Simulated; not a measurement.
A computed series for CaF2: thickness series

The parent structure is CaF₂ in the fluorite structure (space group Fm-3m, No. 225; a = 5.439 Å). Axes: x, y, z lie along the cube axes.

Free-standing slabs (3 atom(s) a layer) normal to [111] with 15 Å of vacuum; in-plane cell held at bulk.

Level of theory: DFT with r2SCAN, PAW potentials and a 500 eV plane-wave cutoff, no spin-orbit coupling.

```json
[
 {"change": "base", "band gap": "8.03 eV", "gap character": "–", "thickness between the outermost nuclei": "–", "smallest direct gap": "8.29 eV"},
 {"change": "1 layer", "band gap": "…", "gap character": "…", "thickness between the outermost nuclei": "1.62 Å", "smallest direct gap": "…"},
 {"change": "2 layers", "band gap": "7.50 eV", "gap character": "indirect, M → Γ", "thickness between the outermost nuclei": "4.71 Å", "smallest direct gap": "7.70 eV"},
 {"change": "3 layers", "band gap": "7.57 eV", "gap character": "indirect, M → Γ", "thickness between the outermost nuclei": "7.86 Å", "smallest direct gap": "7.78 eV"},
 {"change": "4 layers", "band gap": "7.62 eV", "gap character": "indirect, M → Γ", "thickness between the outermost nuclei": "11.00 Å", "smallest direct gap": "7.83 eV"},
 {"change": "5 layers", "band gap": "7.64 eV", "gap character": "indirect, M → Γ", "thickness between the outermost nuclei": "14.14 Å", "smallest direct gap": "7.85 eV"},
 {"change": "6 layers", "band gap": "7.65 eV", "gap character": "indirect, M → Γ", "thickness between the outermost nuclei": "17.28 Å", "smallest direct gap": "7.86 eV"}
]
```

Problem. Fill in the withheld entries from the trend.

Solution. 
- 1 layer, band gap: 7.18 eV
- 1 layer, gap character: indirect, K–Γ (36 % along) → Γ
- 1 layer, smallest direct gap: 7.33 eV

No phonon test of stability was made. k-point labels follow each cell's own Brillouin zone.
